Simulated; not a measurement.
An input (PBE (plane waves to 420 eV, PAW, no spin-orbit coupling)):

Input:
```yaml
crystal:
  lattice:
    - [3.8945709296, 0, 0]
    - [0, 5.5077550282, 0]
    - [0, 0, 22.7891418591]
  atoms:
    - { symbol: P, position: [0.75, 1, 0.3291040991] }
    - { symbol: Al, position: [0.25, 0.25, 0.3291040991] }
    - { symbol: P, position: [1.25, 1.5, 0.4145520495] }
    - { symbol: Al, position: [0.75, 0.75, 0.4145520495] }
    - { symbol: P, position: [1.75, 2, 0.5] }
    - { symbol: Al, position: [1.25, 1.25, 0.5] }
    - { symbol: P, position: [2.25, 2.5, 0.5854479505] }
    - { symbol: Al, position: [1.75, 1.75, 0.5854479505] }
    - { symbol: P, position: [2.75, 3, 0.6708959009] }
    - { symbol: Al, position: [2.25, 2.25, 0.6708959009] }
basis: { ecutwfc: 420, ecutrho_ratio: 4, xc_grid: 2, fft_grid_basis: typed }
kpoints: { mp_grid: { grid: [9, 6, 1] } }
hamiltonian:
  xc: pbe
  dispersion: none
  pseudopotentials: { kind: paw }
scf: { occupations: { method: fermi_dirac, width: 0.05 }, convergence: { dr2_threshold: 0.000000001 } }
relax: { f_tol: 0.01, max_steps: 50 }
output: { forces: true, stress: true }
checkpoint: { write: state.ck, write_every: 1000 }
```

Question: Which symmetry and how many k-points will the program report, and about how many plane waves at Γ?

Answer: Space group Pmm2 (ITA 25) with 4 operations, k-points 20 of 54, and 9571 plane waves at Γ.

No phonon test of stability was made. The cell was made from AlP in the zinc blende structure (space group F-43m, No. 216) by this change: a free-standing slab of 5 layers (10 atoms, 2 a layer) is cut normal to [110], with 15 Å of vacuum and the in-plane cell held at bulk.
